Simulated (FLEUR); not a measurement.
Input and output of a self-consistent single point for YbH₂ (Fm-3m, 3 atoms in the cell) (FLEUR).

Method: LDA (Perdew-Zunger), all-electron FLAPW (FLEUR), scalar-relativistic valence with spin-orbit coupling in second variation in FLEUR.

```xyz
3
Lattice="0.0000 2.7004 2.7004 2.7004 0.0000 2.7004 2.7004 2.7004 0.0000" Properties=species:S:1:pos:R:3 pbc="T T T"
Yb     0.0000     0.0000     0.0000
H      4.0506     4.0506     4.0506
H      1.3502     1.3502     1.3502
```

Reference input (self-consistent single point, DFT, LDA (Perdew-Zunger), all-electron FLAPW (FLEUR), scalar-relativistic valence): Kmax = 4.7 1/bohr; GmaxXC = 14.1 1/bohr; xcFunctional = pz; jspins = 1; l_soc = F; mode = hist; fermiSmearingEnergy = 0.00183747 Htr; mesh (inpgen div1-3) = 9 9 9; inpgen gamma flag = false; Gmax = 14.1 1/bohr; numbands = 0; maxIterBroyd = 15. This run's input differs from it in these lines:

```diff
@@ -17,2 +17,3 @@
 &kpt div1=9 div2=9 div3=9 /
+&soc 0.0 0.0 /
 &end /
@@ -30,5 +31,5 @@
       <magnetism jspins="1"/>
-      <soc l_soc="F" theta="0.0" phi="0.0" spav="F"/>
+      <soc l_soc="T" theta="0.0" phi="0.0" spav="F"/>
       <expertModes spex="0" secvar="F"/>
-      <geometryOptimization l_f="T" forcealpha="1.0" forcemix="BFGS" epsdisp="0.00001" epsforce="0.00001"/>
+      <geometryOptimization l_f="F" forcealpha="1.0" forcemix="BFGS" epsdisp="0.00001" epsforce="0.00001"/>
       <ldaU l_linMix="F" mixParam="0.05" spinf="1.0"/>
```

Log, with long lists cut:

```
 Iteration:     1   Distance:      92.30732188 me/bohr^3
 Iteration:     2   Distance:      11.05638277 me/bohr^3
 Iteration:     3   Distance:      10.72629540 me/bohr^3
 Iteration:     4   Distance:       5.22998656 me/bohr^3
 Iteration:     5   Distance:       2.61657765 me/bohr^3
   [... 16 lines left out ...]
 Iteration:    22   Distance:       0.00001322 me/bohr^3
 Iteration:    23   Distance:       0.00001328 me/bohr^3
 Iteration:    24   Distance:       0.00001707 me/bohr^3
 Iteration:    25   Distance:       0.00000345 me/bohr^3
 Run finished successfully
 Stop message:
   all done

[file out, last iteration]
             iter=     25
[...]
          total density-effective poten   -2.4230544702E+04
          total charge density-energy d   -2.8660950475E+02
 Updated energy parameters for spin:           1
[...]
 fermi energy and band-weighting factors:
   [... 8 lines left out ...]

[...]
FERMIE:
          first approx. to ef    (T=0)  :   0.210570 htr   (energy of the highest occ. eigenvalue)
          number of occ. states  (T=0)  :       2733
          first approx. to seigv (T=0)  :  -9.064614 htr
          sum of weights of occ. states :  26.008230
          sum of semicore charge        :   0.000000 e
FERHIS:  Fermi-Energy by histogram:
          bandgap                     :   0.000000 htr
   [... lines left out ...]
          charge neutrality (T=0)     :   0.016461    (zero if the highest occ. eigenvalue is "entirely" occupied)
     EF_NEWTON:  Adjust Fermi-Energy by Newton-Method.
 Direct bandgap for spin            1 :    8.5304984903823156E-003  Htr
 ---->    free energy=                    -14068.5354906333 htr
   [... lines left out ...]
 TOTAL FORCE FOR ATOM TYPE=  2  X= -2.552   Y= -2.552   Z= -2.552
                       FX_TOT= 0.000000 FY_TOT= 0.000000 FZ_TOT= 0.000000
No new postions, force convergence required= 0.00001; max force distance= 0.00000
---->    distance of charge densities for spin  1                 it=   25:     0.000003 me/bohr**3
GENERALIZED ANDERSON MIXING: alpha=   0.05000 History-length=10
     ******* it= 25  is completed********
```

The run converged in 25 iterations. 

The starting cell comes from a database of computed structures (which also holds hypothetical and non-ambient phases and stackings), without a prior relaxation at this level. Values depend on the basis (sphere radii, cutoffs, local orbitals), which need not be converged. The log's line on a gap gives a spacing of levels on this mesh, which the program prints for metals too.

Cost on one core of a shared machine: roughly 4 min.
